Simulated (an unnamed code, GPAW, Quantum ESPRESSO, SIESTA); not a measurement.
**Code comparison for As (P-1, 2 atoms in the cell)**

Self-consistent single point.

```xyz
2
Lattice="1.8774 1.0839 3.7043 -1.8774 1.0839 3.7043 0.0000 -2.1678 3.7043" Properties=species:S:1:pos:R:3 pbc="T T T"
As    -0.0182    -0.0140     2.4756
As     0.0182     0.0140     8.6374
```

Shared settings, as the unnamed code writes them: kpoints.mp_grid.grid = 5 5 5; scf.occupations.method = fermi_dirac; scf.occupations.width = 0.0073 Ry. Potentials and cutoffs stand in the table.

| code | model | pressure (GPa) | largest force (eV/Å) | cutoff |
|---|---|---|---|---|
| Quantum ESPRESSO | PBE, SSSP 1.1.2 precision (PBE) pseudopotentials | 2.55 | 0.566 | 45 Ry |
| GPAW | PBE, GPAW PAW datasets PBE (gpaw-data 1.0.1) | 2.58 | 0.579 | 600 eV |
| unnamed code | PBE, default PAW files | 2.36 | 0.528 | 30.9 Ry |
| SIESTA | GGA PBE, numerical atomic orbitals DZP, PseudoDojo PBE standard norm-conserving potentials (rewritten from UPF to PSML) | 6.66 | 1.448 | grid 300 Ry |

The spread over the programs that give each value: pressure within 4.30 GPa; largest force within 0.920 eV/Å.

SIESTA uses small atom-centred bases, whose incompleteness enters pressures, forces and empty levels differently from a plane-wave cutoff. Its real-space grid (300 Ry) can also falsify forces and pressures where potentials or orbitals are hard. Neither basis nor grid was varied here, so SIESTA's differences can't be laid to one of them, nor taken as its converged result. The unnamed code's pressure is given at a fixed set of plane waves, as the other plane-wave codes print theirs. In the pressure, SIESTA (by 4.11) lies more than 1 GPa from the median of the plane-wave programs. In the force vectors, SIESTA (by 0.919) lies more than 0.08 eV/Å from the median of the plane-wave programs.

On the base mesh (7 7 7) the same programs gave: the unnamed code pressure 2.59 GPa; Quantum ESPRESSO pressure 2.77 GPa; GPAW pressure 2.83 GPa; SIESTA pressure 6.93 GPa. The largest force there was 0.648 eV/Å in the unnamed code and 0.705 eV/Å in GPAW, so the forces in the table are not converged with the k-mesh, and the mesh moves them by more than the plane-wave programs differ.

The starting cell comes from a database of computed structures (which also holds hypothetical and non-ambient phases and stackings), without a prior relaxation at this level. Its atoms were displaced at random from the sites of space group no. 166.

Left out of this page: CP2K (on another mesh); PySCF and Elk (not drawn, or without a comparable value); FLEUR (unsound by tests on forces, stress, charge or solver warnings).

Keys are those of the unnamed code.
